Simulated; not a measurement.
## CdS: element substitutions

The reference is CdS in the zinc blende structure (space group F-43m, No. 216; a = 5.825 Å).

Each row replaces one element on all its sites; cell and atoms are relaxed.

Levels (PAW, earlier PAW set): PBEsol (420 eV, no SOC); r2SCAN (500 eV, no SOC); PBEsol+SOC (420 eV, noncollinear with spin-orbit coupling); HSE06 (420 eV, no SOC); HSE06+SOC (420 eV, noncollinear with spin-orbit coupling).

Band gaps by level, all at the geometries relaxed with PBEsol:

```tsv
case	PBEsol	r2SCAN	PBEsol+SOC	HSE06	HSE06+SOC
base	1.01 eV	1.60 eV	1.00 eV	2.17 eV	2.15 eV
S → Se	0.48 eV	1.09 eV	0.36 eV	1.55 eV	1.41 eV
S → Si	zero	zero	zero	–	–
Cd → Zn	2.08 eV	2.78 eV	2.06 eV	3.46 eV	3.43 eV
```

Single points use the geometry relaxed with PBEsol. Differences between runs with and without spin-orbit coupling are approximate. No phonon test of stability was made. As relaxed here, CdSi is a hypothetical phase, not in the database extracts checked. The runs without spin-orbit coupling are not spin-polarised.
